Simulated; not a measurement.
Spinel CdAl₂O₄

All values below come from PBE-D3(BJ) (PAW).

Numerical settings: plane-wave cutoff 500 eV, 8×8×8 k mesh, Fermi–Dirac smearing 0.05 eV, scalar-relativistic PAW data made under PBE.

Cell: relaxed at this level.

| Item | Value |
|---|---|
| equilibrium volume per atom | 10.62 Å³/atom |
| equilibrium lattice constant a | 8.410 Å |
| band gap | 2.80 eV (on the SCF k mesh) |

Spin–orbit coupling is not included.

The computed numbers hold no vibrational or temperature effects.

It cost very roughly 110 core-seconds of CPU time.

The program is an electronic-structure code.
